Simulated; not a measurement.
Related cells compared by their work function (top / bottom face where they differ).

Cell A: a slab of Pt (fcc, Fm-3m) cut along (111), 25 atoms, hexagonal cell of 5.62 Å (27.3 Å²), symmetry P3m1, 13.5 Å thick under 16 Å of vacuum, in-plane vectors held at the crystal's; planes from bottom to top: Pt4 × 6 | F; added, foreign or displaced atoms, above the top plane: F bound to 1 Pt at 1.96 Å; spin state with PBE: run without spin, k-point mesh 10×10×1.
```
Pt24F
1.0
    5.61701     0.00000     0.00000
    2.80850     4.86447     0.00000
    0.00000     0.00000    29.39079
Pt F
24 1
Direct
  0.16667   0.16667   0.27206
  0.66670   0.16660   0.27206
  0.16660   0.66670   0.27206
  0.66670   0.66670   0.27206
  0.83331   0.33334   0.35068
  0.33334   0.33334   0.35068
  0.83333   0.83333   0.35066
  0.33334   0.83331   0.35068
  0.99973   0.99973   0.42827
  0.50054   0.99973   0.42827
  0.99973   0.50054   0.42827
  0.50000   0.50000   0.42839
  0.16667   0.16667   0.50563
  0.66649   0.16702   0.50619
  0.16702   0.66649   0.50619
  0.66649   0.66649   0.50619
  0.83156   0.33422   0.58388
  0.33422   0.33422   0.58388
  0.83333   0.83333   0.58316
  0.33422   0.83156   0.58388
  0.00006   0.00006   0.66108
  0.49989   0.00006   0.66108
  0.00006   0.49989   0.66108
  0.50000   0.50000   0.66434
  0.50000   0.50000   0.73106
```

Cell B: a slab of Pt (fcc, Fm-3m) cut along (111), 8 atoms, hexagonal cell of 2.81 Å (6.8 Å²), symmetry P3m1, 15.6 Å thick under 16 Å of vacuum, in-plane vectors held at the crystal's; planes from bottom to top: Pt × 7 | F; added, foreign or displaced atoms, above the top plane: F bound to 1 Pt at 1.91 Å; spin state with PBE: run without spin, k-point mesh 19×19×1.
```
Pt7F
1.0
    2.80850     0.00000     0.00000
    1.40425     2.43224     0.00000
    0.00000     0.00000    31.68393
Pt F
7 1
Direct
  0.00000   0.00000   0.25271
  0.33333   0.33333   0.32560
  0.66667   0.66667   0.39760
  0.00000   0.00000   0.46981
  0.33333   0.33333   0.54239
  0.66667   0.66667   0.61475
  0.00000   0.00000   0.68591
  0.00000   0.00000   0.74606
```

Computed with an electronic-structure code (plane waves, PAW), its PAW set soft_1, cutoff 420 eV, 500 eV for r2SCAN. The structures are at rest with PBE, within the held lattices; other levels are single points on them. Neutral cells; Fermi-Dirac smearing of at most 0.10 eV in the solids, energies taken to zero width. The lattices are those relaxed with PBE, so at other levels the solids can be strained, which adds to the spread. Larger cells are relaxed from a start prepared with the learned potential CHGNet till forces fall under 0.03 eV/Å, which some starts already meet. No structure search was made; lower ones may exist. Spin-orbit coupling is left out. Values are for these cell sizes. A dispersion term ran beside these levels; it doesn't touch the electrons. Vacuum level less Fermi level; the slabs are metallic.

Give the work function (top / bottom face where they differ) (eV) at the level PBE, cell by cell.


```
system          PBE
------  -----------
A       7.14 / 5.69
B       9.03 / 5.69
```

With PBE the top face's value of B exceeds that of A by 1.89 eV.

And at the other levels?


```json
[
 {"system": "A", "r2SCAN": "7.31 / 5.75"},
 {"system": "B", "r2SCAN": "9.52 / 5.76"}
]
```

With r2SCAN the top face's value of B exceeds that of A by 2.21 eV.

The program is a code for electronic structure.
